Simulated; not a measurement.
Start of a relaxation of (SrTiO3)5/(KTaO3)2 cubic perovskite (001) superlattice on KTaO3 (untilted, as the cell's symmetry holds it, where a distortion can lie lower):

```yaml
crystal:
  lattice:
    - [4.02460, 0.00000, 0.00000]
    - [0.00000, 4.02460, 0.00000]
    - [0.00000, 0.00000, 27.40820]
  atoms:
    - { symbol: Sr, position: [0.00000, 0.00000, 0.00000] }
    - { symbol: O, position: [0.50000, 0.50000, 0.00000] }
    - { symbol: Ti, position: [0.50000, 0.50000, 0.07063] }
    - { symbol: O, position: [0.50000, 0.00000, 0.07063] }
    - { symbol: O, position: [0.00000, 0.50000, 0.07063] }
    - { symbol: Sr, position: [0.00000, 0.00000, 0.14126] }
    - { symbol: O, position: [0.50000, 0.50000, 0.14126] }
    - { symbol: Ti, position: [0.50000, 0.50000, 0.21190] }
    - { symbol: O, position: [0.50000, 0.00000, 0.21190] }
    - { symbol: O, position: [0.00000, 0.50000, 0.21190] }
    - { symbol: Sr, position: [0.00000, 0.00000, 0.28253] }
    - { symbol: O, position: [0.50000, 0.50000, 0.28253] }
    - { symbol: Ti, position: [0.50000, 0.50000, 0.35316] }
    - { symbol: O, position: [0.50000, 0.00000, 0.35316] }
    - { symbol: O, position: [0.00000, 0.50000, 0.35316] }
    - { symbol: Sr, position: [0.00000, 0.00000, 0.42379] }
    - { symbol: O, position: [0.50000, 0.50000, 0.42379] }
    - { symbol: Ti, position: [0.50000, 0.50000, 0.49443] }
    - { symbol: O, position: [0.50000, 0.00000, 0.49443] }
    - { symbol: O, position: [0.00000, 0.50000, 0.49443] }
    - { symbol: Sr, position: [0.00000, 0.00000, 0.56506] }
    - { symbol: O, position: [0.50000, 0.50000, 0.56506] }
    - { symbol: Ti, position: [0.50000, 0.50000, 0.63569] }
    - { symbol: O, position: [0.50000, 0.00000, 0.63569] }
    - { symbol: O, position: [0.00000, 0.50000, 0.63569] }
    - { symbol: K, position: [0.00000, 0.00000, 0.70772] }
    - { symbol: O, position: [0.50000, 0.50000, 0.70772] }
    - { symbol: Ta, position: [0.50000, 0.50000, 0.78113] }
    - { symbol: O, position: [0.50000, 0.00000, 0.78113] }
    - { symbol: O, position: [0.00000, 0.50000, 0.78113] }
    - { symbol: K, position: [0.00000, 0.00000, 0.85455] }
    - { symbol: O, position: [0.50000, 0.50000, 0.85455] }
    - { symbol: Ta, position: [0.50000, 0.50000, 0.92797] }
    - { symbol: O, position: [0.50000, 0.00000, 0.92797] }
    - { symbol: O, position: [0.00000, 0.50000, 0.92797] }
```

All values below come from PBE (plane waves to 420 eV, PAW). Scalar-relativistic, without spin–orbit coupling; the runs are not spin-polarised. Its k-point mesh 9×9×2, Fermi–Dirac width 0.05 eV.

Held fixed: cell quantities a, b, angles; free forces relaxed under 0.02 eV/Å.

Question: What does it relax into, and how much energy is released?

Answer: The energy falls by 1.016 eV, and the end has space group P4mm, which the start had and the run cannot lower.

```yaml
crystal:
  lattice:
    - [4.02460, 0.00000, 0.00000]
    - [0.00000, 4.02460, 0.00000]
    - [0.00000, 0.00000, 27.63566]
  atoms:
    - { symbol: Sr, position: [0.00000, 0.00000, 0.00442] }
    - { symbol: O, position: [0.50000, 0.50000, 0.99852] }
    - { symbol: Ti, position: [0.50000, 0.50000, 0.07256] }
    - { symbol: O, position: [0.50000, 0.00000, 0.06939] }
    - { symbol: O, position: [0.00000, 0.50000, 0.06939] }
    - { symbol: Sr, position: [0.00000, 0.00000, 0.14410] }
    - { symbol: O, position: [0.50000, 0.50000, 0.13990] }
    - { symbol: Ti, position: [0.50000, 0.50000, 0.21418] }
    - { symbol: O, position: [0.50000, 0.00000, 0.21065] }
    - { symbol: O, position: [0.00000, 0.50000, 0.21065] }
    - { symbol: Sr, position: [0.00000, 0.00000, 0.28518] }
    - { symbol: O, position: [0.50000, 0.50000, 0.28131] }
    - { symbol: Ti, position: [0.50000, 0.50000, 0.35557] }
    - { symbol: O, position: [0.50000, 0.00000, 0.35199] }
    - { symbol: O, position: [0.00000, 0.50000, 0.35199] }
    - { symbol: Sr, position: [0.00000, 0.00000, 0.42668] }
    - { symbol: O, position: [0.50000, 0.50000, 0.42271] }
    - { symbol: Ti, position: [0.50000, 0.50000, 0.49667] }
    - { symbol: O, position: [0.50000, 0.00000, 0.49313] }
    - { symbol: O, position: [0.00000, 0.50000, 0.49313] }
    - { symbol: Sr, position: [0.00000, 0.00000, 0.56875] }
    - { symbol: O, position: [0.50000, 0.50000, 0.56408] }
    - { symbol: Ti, position: [0.50000, 0.50000, 0.63645] }
    - { symbol: O, position: [0.50000, 0.00000, 0.63239] }
    - { symbol: O, position: [0.00000, 0.50000, 0.63239] }
    - { symbol: K, position: [0.00000, 0.00000, 0.70464] }
    - { symbol: O, position: [0.50000, 0.50000, 0.70877] }
    - { symbol: Ta, position: [0.50000, 0.50000, 0.77838] }
    - { symbol: O, position: [0.50000, 0.00000, 0.78176] }
    - { symbol: O, position: [0.00000, 0.50000, 0.78176] }
    - { symbol: K, position: [0.00000, 0.00000, 0.85199] }
    - { symbol: O, position: [0.50000, 0.50000, 0.85549] }
    - { symbol: Ta, position: [0.50000, 0.50000, 0.92589] }
    - { symbol: O, position: [0.50000, 0.00000, 0.92984] }
    - { symbol: O, position: [0.00000, 0.50000, 0.92984] }
```
